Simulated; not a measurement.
Start of a relaxation of (SrO)9/(BaO)5 rock salt (110) superlattice on SrO:

```xyz
28
Lattice="3.6736 0.0000 0.0000 0.0000 5.1952 0.0000 0.0000 0.0000 26.9462" Properties=species:S:1:pos:R:3 pbc="T T T"
Sr     0.0000     0.0000     0.0000
O      0.0000     2.5976     0.0000
Sr     1.8368     2.5976     1.8368
O      1.8368     0.0000     1.8368
Sr     0.0000     0.0000     3.6736
O      0.0000     2.5976     3.6736
Sr     1.8368     2.5976     5.5104
O      1.8368     0.0000     5.5104
Sr     0.0000     0.0000     7.3472
O      0.0000     2.5976     7.3472
Sr     1.8368     2.5976     9.1840
O      1.8368     0.0000     9.1840
Sr     0.0000     0.0000    11.0208
O      0.0000     2.5976    11.0208
Sr     1.8368     2.5976    12.8576
O      1.8368     0.0000    12.8576
Sr     0.0000     0.0000    14.6944
O      0.0000     2.5976    14.6944
Ba     1.8368     2.5976    16.6543
O      1.8368     0.0000    16.6543
Ba     0.0000     0.0000    18.7373
O      0.0000     2.5976    18.7373
Ba     1.8368     2.5976    20.8203
O      1.8368     0.0000    20.8203
Ba     0.0000     0.0000    22.9033
O      0.0000     2.5976    22.9033
Ba     1.8368     2.5976    24.9863
O      1.8368     0.0000    24.9863
```

All values below come from PBE (plane waves to 420 eV, PAW). Scalar-relativistic, without spin–orbit coupling. Its k-point mesh 7×5×1, Fermi–Dirac width 0.01 eV.

Held fixed: cell quantities a, b, angles; free forces relaxed under 0.02 eV/Å.

Problem. What does it relax into, and how much energy is released?

Solution. The energy falls by 0.061 eV, and the end has space group Pmmm, which the start had and the run cannot lower.

```xyz
28
Lattice="3.6736 0.0000 0.0000 0.0000 5.1952 0.0000 0.0000 0.0000 26.9987" Properties=species:S:1:pos:R:3 pbc="T T T"
Sr     0.0000     0.0000     0.0101
O      0.0000     2.5976     0.0549
Sr     1.8368     2.5976     1.8550
O      1.8368     0.0000     1.8350
Sr     0.0000     0.0000     3.6871
O      0.0000     2.5976     3.6979
Sr     1.8368     2.5976     5.5261
O      1.8368     0.0000     5.5214
Sr     0.0000     0.0000     7.3615
O      0.0000     2.5976     7.3615
Sr     1.8368     2.5976     9.1970
O      1.8368     0.0000     9.2016
Sr     0.0000     0.0000    11.0359
O      0.0000     2.5976    11.0252
Sr     1.8368     2.5976    12.8680
O      1.8368     0.0000    12.8880
Sr     0.0000     0.0000    14.7129
O      0.0000     2.5976    14.6682
Ba     1.8368     2.5976    16.6771
O      1.8368     0.0000    16.5986
Ba     0.0000     0.0000    18.7591
O      0.0000     2.5976    18.7954
Ba     1.8368     2.5976    20.8609
O      1.8368     0.0000    20.8609
Ba     0.0000     0.0000    22.9626
O      0.0000     2.5976    22.9264
Ba     1.8368     2.5976    25.0447
O      1.8368     0.0000    25.1232
```
